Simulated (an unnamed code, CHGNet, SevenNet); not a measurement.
Cs2O (R-3m, No. 166): properties by level of theory

```json
[
 {"level (code)": "CHGNet 0.3.0", "lattice constant a (Å)": "4.273", "lattice parameter c (Å)": "25.673"},
 {"level (code)": "SevenNet-0", "lattice constant a (Å)": "4.389", "lattice parameter c (Å)": "17.952"},
 {"level (code)": "PBE (unnamed code)", "lattice constant a (Å)": "4.250", "lattice parameter c (Å)": "22.807"},
 {"level (code)": "PBEsol (unnamed code)", "lattice constant a (Å)": "4.110", "lattice parameter c (Å)": "20.823"},
 {"level (code)": "HSE06 (unnamed code)", "lattice constant a (Å)": "4.218", "lattice parameter c (Å)": "21.882"}
]
```

Caveats: Cs2O is layered, with weakly bound layers, and no level here has a dispersion correction, so c depends strongly on the level while the structure type stays the same (all rows); the cell moved over 20 % in volume from its start (CHGNet 0.3.0). The unnamed code's density-functional and Hartree–Fock values are scalar-relativistic unless marked +SOC, with PAW data made under PBE.

Static lattice: no zero-point or thermal effects.

The unnamed code is a quantum-chemistry and plane-wave program.
